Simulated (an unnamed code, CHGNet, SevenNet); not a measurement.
Lattice parameter c of HfSiO4 (I4₁/amd, No. 141, 12 atoms in the cell; start COD 9000852) at several levels of theory

No measured value is used here.

```json
[
 {"level (code)": "CHGNet 0.3.0", "value (Å)": "6.008"},
 {"level (code)": "CHGNet-r²SCAN", "value (Å)": "5.971"},
 {"level (code)": "SevenNet-l3i5", "value (Å)": "6.004"},
 {"level (code)": "LDA (unnamed code)", "value (Å)": "?"},
 {"level (code)": "PBE (unnamed code)", "value (Å)": "6.014"},
 {"level (code)": "PBEsol (unnamed code)", "value (Å)": "5.966"},
 {"level (code)": "PBE-D3(BJ) (unnamed code)", "value (Å)": "?"},
 {"level (code)": "r²SCAN (unnamed code)", "value (Å)": "5.972"},
 {"level (code)": "r²SCAN+rVV10 (unnamed code)", "value (Å)": "5.967"},
 {"level (code)": "HSE06 (unnamed code)", "value (Å)": "?"}
]
```

**Question.** Some entries are withheld; supply them.

**Answer.** 
- LDA (unnamed code), value (Å): 5.923
- PBE-D3(BJ) (unnamed code), value (Å): 5.997
- HSE06 (unnamed code), value (Å): 5.960

Density-functional levels without +SOC have no spin–orbit coupling. CHGNet 0.3.0, CHGNet-r²SCAN, SevenNet-l3i5, PBE, PBE-D3(BJ), HSE06: the relaxation could not lower the start's symmetry, so the cell can be a saddle point above a distorted one. Cutoffs and k meshes differ between the levels. The unnamed code's density-functional and Hartree–Fock values are scalar-relativistic unless marked +SOC, with PAW data made under PBE.

Machine-learned potentials (CHGNet 0.3.0, CHGNet-r²SCAN, SevenNet-l3i5) are trained on DFT data: a solid inside that data is no test of them.
